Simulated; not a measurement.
Unnamed-code run on PbTe (I4mm, 2 atoms in the cell): self-consistent single point.

Level of theory: PBE (plane waves, PAW; the unnamed code).

```
PbTe
1.0
    0.00000     3.22031     3.22031
    3.22031     0.00000     3.22031
    3.22031     3.22031     0.00000
Te Pb
1 1
Direct
  0.50776   0.50776   0.49224
  0.00000   0.00000   0.00000
```

Reference input (self-consistent single point, DFT, PBE, plane waves, default PAW files): basis.ecutwfc = 420 eV; kpoints.mp_grid.grid = 7 7 7; hamiltonian.xc = pbe; hamiltonian.pseudopotentials = {kind: paw} (the program's default PAW files); scf.occupations.method = fermi_dirac; scf.occupations.width = 0.05 eV. This run's input differs from it in these lines:

Unnamed-code input:
```diff
@@ -10,3 +10,3 @@
 basis:
-  ecutwfc: 420.0 eV
+  ecutwfc: 335.0 eV
 kpoints:
```

Output (repeated stretches shortened):

```
SCF iter   1: F=—  HF=-18887.146250 eV  |F-HF|=—  |Δ(HF+E_count)|=         —  Δρ=6.28e-4  dr2=2.67e-4  ethr=1.77e-3  ⟨swp⟩=6.1  Hψ=3801  notcnv=0
all-band conjugate gradients solve this SCF's bands
preconditioner: auto → none
SCF iter   2: F=—  HF=-18887.144404 eV  |F-HF|=—  |Δ(HF+E_count)|=   1.85e-3  Δρ=4.40e-4  dr2=1.05e-4  ethr=8.91e-7  ⟨swp⟩=3.0  Hψ=1852  notcnv=0
SCF iter   3: F=—  HF=-18887.144403 eV  |F-HF|=—  |Δ(HF+E_count)|=   3.18e-7  Δρ=1.91e-4  dr2=1.18e-5  ethr=3.52e-7  ⟨swp⟩=2.0  Hψ=1145  notcnv=0
SCF iter   4: F=—  HF=-18887.144429 eV  |F-HF|=—  |Δ(HF+E_count)|=   2.53e-5  Δρ=5.92e-5  dr2=2.44e-6  ethr=3.95e-8  ⟨swp⟩=2.0  Hψ=1360  notcnv=0
SCF iter   5: F=—  HF=-18887.144428 eV  |F-HF|=—  |Δ(HF+E_count)|=   1.13e-6  Δρ=2.00e-5  dr2=3.29e-7  ethr=8.13e-9  ⟨swp⟩=2.0  Hψ=1360  notcnv=0
SCF iter   6: F=-18887.144428 eV  HF=-18887.144428 eV  |F-HF|=2.70e-8  |Δ(HF+E_count)|=   1.52e-7  Δρ=5.88e-6  dr2=2.75e-8  ethr=3.33e-10  ⟨swp⟩=6.0  Hψ=3553  notcnv=0
SCF 1 converged in 6 iterations: F = -18887.144428 eV  dr2 = 2.75e-8
Free energy (F): -18887.144428 eV
Internal energy: -18887.144425 eV  (E = F + TS)
E sigma→0 (E₀):  -18887.144426 eV
Entropy (-TS):   -0.000003 eV (-0.001 meV/atom)
Fermi energy:    9.262247 eV
--- Forces (eV/Å), atoms counted from 1 ---
  atom   1  Te     0.00000000     0.00000000    -0.03600203
  atom   2  Pb     0.00000000     0.00000000     0.03597410
--- Stress (GPa, compression-positive) ---
        2.602760       0.000000       0.000000
        0.000000       2.602760       0.000000
        0.000000       0.000000       2.702475
  P = ⅓ Tr σ = 2.6360 GPa (26.360 kbar)
  The stress holds the Pulay correction. Without it, at fixed plane waves, as pw.x and ABINIT print it: P = 2.2444 GPa
```

The run converged in 6 iterations. Against the reference run the free energy rises by 5.3 meV/atom, the pressure hardly changes (2.63 to 2.64 GPa), the largest force stays at 0.036 eV/Å and the gap on the mesh stays at 1.003 eV. The 7 7 7 mesh misses the L point, where rock-salt PbTe has its band edges, so this value overstates the gap at this level.

The starting cell has typed, rounded lattice constants, without a prior relaxation at this level. Its lattice was rescaled by up to half a per cent. One atom was moved a little off its site on purpose. Spin-orbit coupling is off. The unnamed code's pressure includes its estimate of the finite-basis (Pulay) stress. The cutoff lies below the one recommended for these files.
